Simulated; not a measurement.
The starting structures come from a database of crystals and need not be the phases stable at ambient conditions.

Crystal: SrS (Fm-3m, rock salt, not sure to be the ambient phase, 2 atoms a cell, 27.7 Å³ an atom); planes in its conventional cell.

All values below come from r2SCAN (plane waves, PAW).

κ is the decay constant of the slowest-decaying evanescent electron state in the gap, along the plane's normal. The gap is the functional's own, uncorrected, and κ follows it; spin-orbit coupling is left out. Mid-gap values are interpolated between the computed energies.

| plane | area of the cell (Å²) | mid-gap κ (1/Å) | largest κ in the gap (1/Å) |
|---|---|---|---|
| (110) | 25.9 | 0.25 | 0.26 |
| (111) | 15.8 | ___ | ___ |
| (001) | 18.3 | ___ | ___ |

The slowest decay depends on the direction. Supply the withheld values.


- (111), mid-gap κ (1/Å): 0.27
- (111), largest κ in the gap (1/Å): 0.28
- (001), mid-gap κ (1/Å): 0.23
- (001), largest κ in the gap (1/Å): 0.24
